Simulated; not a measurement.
Base system: InP in the zinc blende structure (space group F-43m, No. 216).

```yaml
crystal:
  lattice:
    - [0.00000, 2.97990, 2.97990]
    - [2.97990, 0.00000, 2.97990]
    - [2.97990, 2.97990, 0.00000]
  atoms:
    - { symbol: P, position: [0.75000, 0.75000, 0.75000] }
    - { symbol: In, position: [0.00000, 0.00000, 0.00000] }
```

Cartesian axes are those of the cell as printed.

Method: DFT with PBE, PAW potentials and a 420 eV plane-wave cutoff, no spin-orbit coupling, earlier PAW set.

Perturbation: the cell is stretched by 1.74 % along y with no lateral relaxation; the atoms relax in the strained cell.

Question: Predict the stress tensor and what it implies for the stiffness.

Answer: Stress of the strained cell less that of the base (GPa, compression positive):
```
  -0.74    0.00    0.00
   0.00   -1.48    0.00
   0.00    0.00   -0.74
```

Then −Δσ_ii/ε with ε = 0.0174 gives secant stiffness values (nonlinear terms included at this strain): C22 ≈ 85 GPa, C12 ≈ 43 GPa and C23 ≈ 43 GPa.

No phonon test of stability was made.
